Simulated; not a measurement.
```xyz
14
Lattice="4.7008 0.0000 0.0000 -2.3504 4.0710 0.0000 0.0000 0.0000 26.9135" Properties=species:S:1:pos:R:3 pbc="T T T"
Hg     0.0000     0.0000    -0.0006
Te     0.0000     0.0000     2.8914
Hg     0.0000     5.4280     3.8546
Te     0.0000     5.4280     6.7321
Hg     0.0000     2.7140     7.6930
Te     0.0000     2.7140    10.5727
Hg     0.0000     0.0000    11.5337
Te     0.0000     0.0000    14.4135
Hg     0.0000     5.4280    15.3743
Te     0.0000     5.4280    18.2535
Hg     0.0000     2.7140    19.2171
Te     0.0000     2.7140    22.1092
Hg     0.0000     5.4280    23.0724
Te     0.0000     5.4280    25.9492
```

All values below come from PBE (plane waves to 420 eV, PAW). No spin–orbit coupling; with elements this heavy it can move edges by tenths of an eV. Its k-point mesh 12×12×2, Fermi–Dirac width 0.01 eV.

Problem. Which polytype is this, and how does it compare with the cubic form?

Solution. HgTe 7H (hcccchc), stacking ACBACBC, hexagonality 29 %, space group P3m1 (a stacking that need not occur in nature); +2.6 meV/atom against 3C, layer spacing over a = 0.8179 (ideal 0.8165).
